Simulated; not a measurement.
An input (DFT with PBE, PAW potentials and a 420 eV plane-wave cutoff, spin-orbit coupling left out):

Input:
```yaml
crystal:
  lattice:
    - [5.7061073184, 0, 0]
    - [2.8530536592, 4.9416338944, 0]
    - [2.8530536592, -1.6472112981, 2.2442826351]
  atoms:
    - { symbol: Sr, position: [0, 0, 0] }
    - { symbol: Ti, position: [0, 0.5, 0.5] }
    - { symbol: O, position: [0.5, 0, 0] }
    - { symbol: O, position: [0, 0.5, 0] }
    - { symbol: O, position: [0.5, 0.5, 0] }
basis: { ecutwfc: 420, ecutrho_ratio: 4, xc_grid: 2, fft_grid_basis: typed }
kpoints: { mp_grid: { grid: [8, 8, 8] } }
hamiltonian:
  xc: pbe
  dispersion: none
  pseudopotentials: { kind: paw }
scf: { occupations: { method: fermi_dirac, width: 0.05 } }
relax: { f_tol: 0.005, max_steps: 50, cell: { stress_tol: 0.01, fix: [a, b, gamma] } }
output: { forces: true, stress: true }
checkpoint: { write: state.ck, write_every: 1000 }
```

Task: Which symmetry and how many k-points will the program report, and about how many plane waves at Γ?

Result: Space group R-3m (ITA 166) with 12 operations, k-points 65 of 512, and 1261 plane waves at Γ.

Task: And the final pressure?

Result: -5.45 GPa (compression positive).

The cells carry an imposed strain or load. Whether these cells are dynamically stable was not tested. The final runs are not spin-polarised. The cell was made from SrTiO₃ in the cubic perovskite structure (space group Pm-3m, No. 221) by this change: biaxial strain +2.50 %, plane normal [111], relaxed out of plane. Many cubic perovskites are stable only at high temperature; tilts and polar distortions were not tested.
